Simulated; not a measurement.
Starting structure for a constructed model of the (111)A surface of zinc-blende CdTe, Cd-terminated, 2x2 Mg adatom at T4 (bottom of the slab: 2 H on 4 bottom sites).

```yaml
crystal:
  lattice:
    - [9.36209, 0.00000, 0.00000]
    - [-4.68105, 8.10781, 0.00000]
    - [0.00000, 0.00000, 32.50000]
  atoms:
    - { symbol: Te, position: [0.00000, 0.00000, 0.30606] }
    - { symbol: Te, position: [0.50000, 0.00000, 0.30606] }
    - { symbol: Te, position: [0.00000, 0.50000, 0.30606] }
    - { symbol: Te, position: [0.50000, 0.50000, 0.30606] }
    - { symbol: Cd, position: [0.33333, 0.16667, 0.33546] }
    - { symbol: Cd, position: [0.83333, 0.16667, 0.33546] }
    - { symbol: Cd, position: [0.33333, 0.66667, 0.33546] }
    - { symbol: Cd, position: [0.83333, 0.66667, 0.33546] }
    - { symbol: Te, position: [0.33333, 0.16667, 0.42366] }
    - { symbol: Te, position: [0.83333, 0.16667, 0.42366] }
    - { symbol: Te, position: [0.33333, 0.66667, 0.42366] }
    - { symbol: Te, position: [0.83333, 0.66667, 0.42366] }
    - { symbol: Cd, position: [0.16667, 0.33333, 0.45306] }
    - { symbol: Cd, position: [0.66667, 0.33333, 0.45306] }
    - { symbol: Cd, position: [0.16667, 0.83333, 0.45306] }
    - { symbol: Cd, position: [0.66667, 0.83333, 0.45306] }
    - { symbol: Te, position: [0.16667, 0.33333, 0.54126] }
    - { symbol: Te, position: [0.66667, 0.33333, 0.54126] }
    - { symbol: Te, position: [0.16667, 0.83333, 0.54126] }
    - { symbol: Te, position: [0.66667, 0.83333, 0.54126] }
    - { symbol: Cd, position: [0.00000, 0.00000, 0.57066] }
    - { symbol: Cd, position: [0.50000, 0.00000, 0.57066] }
    - { symbol: Cd, position: [0.00000, 0.50000, 0.57066] }
    - { symbol: Cd, position: [0.50000, 0.50000, 0.57066] }
    - { symbol: Te, position: [0.00000, 0.00000, 0.65886] }
    - { symbol: Te, position: [0.50000, 0.00000, 0.65886] }
    - { symbol: Te, position: [0.00000, 0.50000, 0.65886] }
    - { symbol: Te, position: [0.50000, 0.50000, 0.65886] }
    - { symbol: Cd, position: [0.33333, 0.16667, 0.68826] }
    - { symbol: Cd, position: [0.83333, 0.16667, 0.68826] }
    - { symbol: Cd, position: [0.33333, 0.66667, 0.68826] }
    - { symbol: Cd, position: [0.83333, 0.66667, 0.68826] }
    - { symbol: H, position: [0.00000, 0.00000, 0.25221] }
    - { symbol: H, position: [0.50000, 0.50000, 0.25221] }
    - { symbol: Mg, position: [0.50000, 0.00000, 0.74779] }
```

Level of theory: PBE (plane waves to 420 eV, PAW).

Set-up: 35 atoms, 16.1 Å thick at the start with caps and adatoms; mesh 3x3x1; 0.025 eV smearing; dipole correction on; 8 atoms held, the rest relaxed; held to the start's symmetry, so lower structures may exist; no spin, no spin-orbit, no U. Held atoms (counted from 1): 9, 10, 11, 12, 13, 14, 15, 16.

Q: Which atoms move most when this structure relaxes, how far, and what energy is gained?

A: the energy falls by 2.29 eV. It is one candidate, not shown to be the stable structure of the face. Moves over a fifth of the largest (Å, atoms counted from 1):

| atom | Δx | Δy | Δz |
|---|---|---|---|
| Mg35 | 1.07 | -0.62 | 0.02 |
| Cd29 | 0.05 | -0.03 | -0.84 |
| Cd30 | -0.18 | 0.18 | 0.69 |
| Cd31 | -0.24 | 0.07 | 0.69 |
| Cd32 | 0.02 | -0.01 | -0.71 |
| H33 | 0.05 | -0.02 | 0.42 |
| H34 | 0.04 | -0.03 | 0.42 |
| Te1 | -0.04 | 0.02 | 0.34 |
| Te4 | -0.04 | 0.03 | 0.34 |
| Cd6 | -0.29 | 0.17 | 0.00 |
| Cd7 | -0.29 | 0.17 | 0.00 |
| Te2 | 0.02 | -0.01 | -0.29 |
| Te3 | 0.02 | -0.01 | -0.30 |
| Cd8 | 0.23 | -0.13 | 0.01 |
| Cd5 | 0.22 | -0.13 | 0.00 |

Path of the relaxation:

| step | E − E_final (eV) |
|---|---|
| 1 | 2.294 |
| 3 | 1.050 |
| 6 | 0.846 |
| 8 | 0.834 |
| 11 | 0.325 |
| 13 | 0.064 |
| 16 | 0.002 |
| 18 | 0.000 |
